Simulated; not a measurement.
```
CELL_PARAMETERS angstrom
     17.50000     0.00000     0.00000
      0.00000    17.50000     0.00000
      0.00000     0.00000     6.34774
ATOMIC_POSITIONS crystal
  Sn 0.32891 0.32891 0.00000
  Te 0.32294 0.32294 0.50000
  Te 0.31653 0.50000 0.00000
  Sn 0.32250 0.50000 0.50000
  Sn 0.32891 0.67109 0.00000
  Te 0.32294 0.67706 0.50000
  Te 0.50000 0.31653 0.00000
  Sn 0.50000 0.32250 0.50000
  Sn 0.50000 0.50000 0.00000
  Te 0.50000 0.50000 0.50000
  Te 0.50000 0.68347 0.00000
  Sn 0.50000 0.67750 0.50000
  Sn 0.67109 0.32891 0.00000
  Te 0.67706 0.32294 0.50000
  Te 0.68347 0.50000 0.00000
  Sn 0.67750 0.50000 0.50000
  Sn 0.67109 0.67109 0.00000
  Te 0.67706 0.67706 0.50000
```

Computed with PBE (plane waves to 420 eV, PAW). Mesh 1×1×6. No spin polarisation. Isolated but for its images some 11 Å away. An idealised model, cut from the bulk lattice. Symmetry and one short period hold its shape; lower forms weren't sought. Values not marked SOC lack spin–orbit coupling. On relaxing, bonds broke or formed, so the name tells the start alone.

Q: Tabulate the two highest filled and two lowest empty levels along the axis, from the valence top.

A: 
```csv
k (2π/c),v2 (eV),v1 (eV),c1 (eV),c2 (eV)
0.000,-0.66,-0.48,1.08,1.12
0.042,-0.66,-0.48,1.07,1.11
0.083,-0.66,-0.48,1.05,1.09
0.125,-0.66,-0.49,1.01,1.05
0.167,-0.66,-0.50,0.97,1.01
0.208,-0.62,-0.52,0.93,0.97
0.250,-0.55,-0.51,0.91,0.94
0.292,-0.46,-0.41,0.89,0.92
0.333,-0.31,-0.24,0.87,0.87
0.375,-0.12,-0.12,0.79,0.79
0.417,0.00,0.00,0.73,0.73
0.458,-0.08,-0.08,0.69,0.69
0.500,-0.22,-0.06,0.67,0.67
```
